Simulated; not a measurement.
# The (111) surface of TaAs in its 1x1 cell (cut with As outermost at the top and Ta just beneath it, Ta outermost at the bottom and As just above it), outermost plane spacing 0.20 Å in the ideal cut

All values below come from PBE (plane waves to 420 eV, PAW).

Set-up: 36 atoms, As18Ta18, 10.4 Å thick at the start (thin: gaps and levels are the slab's own); mesh 8x4x1; 0.1 eV smearing; dipole correction on; all atoms relaxed; no symmetry held; no spin, no spin-orbit, no U.

- work function of the top face = 4.35 eV
- energy released by relaxation = 2.80 eV
- cost = about 2.7 core-hours (a rough figure)
